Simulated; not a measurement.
Given:

```yaml
crystal:
  lattice:
    - [0.00000, 2.48174, 2.48174]
    - [2.48174, 0.00000, 2.48174]
    - [2.48174, 2.48174, 0.00000]
  atoms:
    - { symbol: Te, position: [0.75000, 0.75000, 0.75000] }
    - { symbol: Be, position: [0.00000, 0.00000, 0.00000] }
```

A single point on BeTe with a change (pressure 50 GPa), its geometry relaxed with r2SCAN.

Method: HSE06, spin-orbit coupling included. k-mesh 8×8×8 (Γ-centred); smearing 0.01 eV (Fermi–Dirac).

Question: Predict the band gap and valence-band top at Γ.

Answer: The band gap comes out as 1.05 eV and the valence-band top at Γ (three highest Kramers pairs, from the VBM) is 0.00, 0.00, -1.12 eV.

Single points use the geometry relaxed with r2SCAN. HSE06 gaps are upper bounds (no full band path). Load acts through the strain it causes; cell and atoms are relaxed under it. No phonon test of stability was made. No other phases were tried under pressure. The cell was made from BeTe in the zinc blende structure (space group F-43m, No. 216) by this change: pressure 50 GPa.
